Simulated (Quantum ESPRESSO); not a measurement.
Worked example: self-consistent single point of Be (P1, 4 atoms in the cell) in Quantum ESPRESSO.

Method: PBE, PSlibrary ultrasoft (PBE) pseudopotentials (plane waves; Quantum ESPRESSO).

```
CELL_PARAMETERS angstrom
      2.27001     0.00000     0.00000
     -1.13501     1.96589     0.00000
      0.00000     0.00000     7.30379
ATOMIC_POSITIONS crystal
  Be 0.00466 0.04559 0.00147
  Be 0.98827 0.94853 0.49181
  Be 0.36197 0.67718 0.25371
  Be 0.64510 0.32871 0.75301
```

Reference input (self-consistent single point, DFT, PBE, plane waves, PSlibrary ultrasoft (PBE) pseudopotentials): ecutwfc = 40 Ry; ecutrho = 240 Ry; occupations = smearing; smearing = fd; degauss = 0.0073499 Ry; potentials = {Be: Be.pbe-n-rrkjus_psl.1.0.0.UPF}; K_POINTS = automatic 20 20 6 1 1 1; conv_thr = 1e-10 Ry; mixing_beta = 0.4. This run's input differs from it in these lines:

```diff
@@ -16,3 +16,3 @@
   smearing = 'fd',
-  degauss = 0.0073499,
+  degauss = 0.036749,
 /
```

Output, abridged:

```
     Self-consistent Calculation

     iteration #  1     ecut=    40.00 Ry     beta= 0.40

     Threshold (ethr) on eigenvalues was too large:
     Diagonalizing with lowered threshold

     total energy              =     -10.73576981 Ry
     estimated scf accuracy    <       0.00808753 Ry

     iteration #  2     ecut=    40.00 Ry     beta= 0.40
     c_bands:  1 eigenvalues not converged
     c_bands:  1 eigenvalues not converged
     c_bands:  1 eigenvalues not converged
     c_bands:  1 eigenvalues not converged

     total energy              =     -10.73661687 Ry
     estimated scf accuracy    <       0.00699246 Ry

     iteration #  3     ecut=    40.00 Ry     beta= 0.40

     total energy              =     -10.73785982 Ry
     estimated scf accuracy    <       0.00071208 Ry

   [... 8 blocks of this kind left out ...]

     iteration # 12     ecut=    40.00 Ry     beta= 0.40

     total energy              =     -10.73806051 Ry
     estimated scf accuracy    <          5.9E-10 Ry

     iteration # 13     ecut=    40.00 Ry     beta= 0.40
     End of self-consistent calculation

     Number of k-points >= 100: set verbosity='high' to print the bands.

     the Fermi energy is     7.8581 ev

!    total energy              =     -10.73806051 Ry
     estimated scf accuracy    <          7.6E-12 Ry
     smearing contrib. (-TS)   =      -0.03636471 Ry
     internal energy E=F+TS    =     -10.70169580 Ry

     convergence has been achieved in  13 iterations

     Forces acting on atoms (cartesian axes, Ry/au):

     atom    1 type  1   force =     0.00500713   -0.01090980    0.00247385
     atom    2 type  1   force =    -0.00150414    0.01430421    0.02254589
     atom    3 type  1   force =    -0.00614475   -0.00427804   -0.01516182
     atom    4 type  1   force =     0.00264177    0.00088363   -0.00985792

     Total force =     0.035444     Total SCF correction =     0.000003

          total   stress  (Ry/bohr**3)                   (kbar)     P=      -17.48
  -0.00007053   0.00005837  -0.00000083          -10.38        8.59       -0.12
   0.00005837  -0.00016077   0.00002678            8.59      -23.65        3.94
  -0.00000083   0.00002678  -0.00012527           -0.12        3.94      -18.43

   JOB DONE.
```

The run converged in 13 iterations. Against the reference run the free energy goes down by 46.4 meV/atom, the pressure goes from -3.32 to -1.75 GPa and the largest force goes from 0.712 to 0.688 eV/Å.

The starting cell was generated: these elements placed on a structure prototype, without a prior relaxation; it need not be a known phase or ordering of this composition. Its atoms were displaced at random from the sites of space group no. 194.

Cost on one core of a shared machine: roughly 10 min.
